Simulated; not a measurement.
Starting structure for the (111)A surface of zinc-blende InP, In-terminated, OH on every top atom (bottom of the slab: 3 H on 4 bottom sites).

```yaml
crystal:
  lattice:
    - [8.42871, 0.00000, 0.00000]
    - [-4.21436, 7.29948, 0.00000]
    - [0.00000, 0.00000, 31.50000]
  atoms:
    - { symbol: P, position: [0.00000, 0.00000, 0.30312] }
    - { symbol: P, position: [0.50000, 0.00000, 0.30312] }
    - { symbol: P, position: [0.00000, 0.50000, 0.30312] }
    - { symbol: P, position: [0.50000, 0.50000, 0.30312] }
    - { symbol: In, position: [0.33333, 0.16667, 0.33043] }
    - { symbol: In, position: [0.83333, 0.16667, 0.33043] }
    - { symbol: In, position: [0.33333, 0.66667, 0.33043] }
    - { symbol: In, position: [0.83333, 0.66667, 0.33043] }
    - { symbol: P, position: [0.33333, 0.16667, 0.41236] }
    - { symbol: P, position: [0.83333, 0.16667, 0.41236] }
    - { symbol: P, position: [0.33333, 0.66667, 0.41236] }
    - { symbol: P, position: [0.83333, 0.66667, 0.41236] }
    - { symbol: In, position: [0.16667, 0.33333, 0.43967] }
    - { symbol: In, position: [0.66667, 0.33333, 0.43967] }
    - { symbol: In, position: [0.16667, 0.83333, 0.43967] }
    - { symbol: In, position: [0.66667, 0.83333, 0.43967] }
    - { symbol: P, position: [0.16667, 0.33333, 0.52160] }
    - { symbol: P, position: [0.66667, 0.33333, 0.52160] }
    - { symbol: P, position: [0.16667, 0.83333, 0.52160] }
    - { symbol: P, position: [0.66667, 0.83333, 0.52160] }
    - { symbol: In, position: [0.00000, 0.00000, 0.54891] }
    - { symbol: In, position: [0.50000, 0.00000, 0.54891] }
    - { symbol: In, position: [0.00000, 0.50000, 0.54891] }
    - { symbol: In, position: [0.50000, 0.50000, 0.54891] }
    - { symbol: P, position: [0.00000, 0.00000, 0.63084] }
    - { symbol: P, position: [0.50000, 0.00000, 0.63084] }
    - { symbol: P, position: [0.00000, 0.50000, 0.63084] }
    - { symbol: P, position: [0.50000, 0.50000, 0.63084] }
    - { symbol: In, position: [0.33333, 0.16667, 0.65815] }
    - { symbol: In, position: [0.83333, 0.16667, 0.65815] }
    - { symbol: In, position: [0.33333, 0.66667, 0.65815] }
    - { symbol: In, position: [0.83333, 0.66667, 0.65815] }
    - { symbol: H, position: [0.00000, 0.00000, 0.25741] }
    - { symbol: H, position: [0.50000, 0.00000, 0.25741] }
    - { symbol: H, position: [0.00000, 0.50000, 0.25741] }
    - { symbol: O, position: [0.33333, 0.16667, 0.72418] }
    - { symbol: H, position: [0.42587, 0.16667, 0.74259] }
    - { symbol: O, position: [0.83333, 0.16667, 0.72418] }
    - { symbol: H, position: [0.92587, 0.16667, 0.74259] }
    - { symbol: O, position: [0.33333, 0.66667, 0.72418] }
    - { symbol: H, position: [0.42587, 0.66667, 0.74259] }
    - { symbol: O, position: [0.83333, 0.66667, 0.72418] }
    - { symbol: H, position: [0.92587, 0.66667, 0.74259] }
```

Computed with PBE (plane waves to 420 eV, PAW).

Slab: 43 atoms, 15.3 Å thick at the start with caps and adatoms; k 3x3x1, smearing 0.025 eV, dipole-corrected; 8 atoms held, the rest relaxed; no symmetry held; spin-polarised, no spin-orbit, no U. Held atoms (counted from 1): 9, 10, 11, 12, 13, 14, 15, 16.

Which atoms move most when this structure relaxes, how far, and what energy is gained?

the energy falls by 0.97 eV. It is one candidate, not shown to be the stable structure of the face. Moves over a fifth of the largest (Å, atoms counted from 1):

```csv
atom,Δx,Δy,Δz
H37,-0.37,0.24,-0.10
H43,-0.39,0.23,-0.10
H39,-0.36,0.24,-0.10
H41,-0.35,0.21,-0.10
O42,-0.32,-0.19,-0.04
P4,0.00,0.00,-0.35
O36,-0.30,-0.18,-0.04
O38,-0.30,-0.18,-0.04
O40,-0.29,-0.19,-0.04
In5,0.00,0.19,0.00
In7,0.17,-0.10,0.00
In8,-0.16,-0.10,0.00
H33,-0.02,0.01,0.19
H34,0.03,0.01,0.19
H35,0.00,-0.03,0.19
P1,0.03,-0.02,0.17
P2,-0.03,-0.02,0.17
P3,0.00,0.03,0.17
```

Path of the relaxation:

```tsv
step	E − E_final (eV)
1	0.967
3	0.049
4	0.023
6	0.002
7	0.002
9	0.001
10	0.000
12	0.000
```
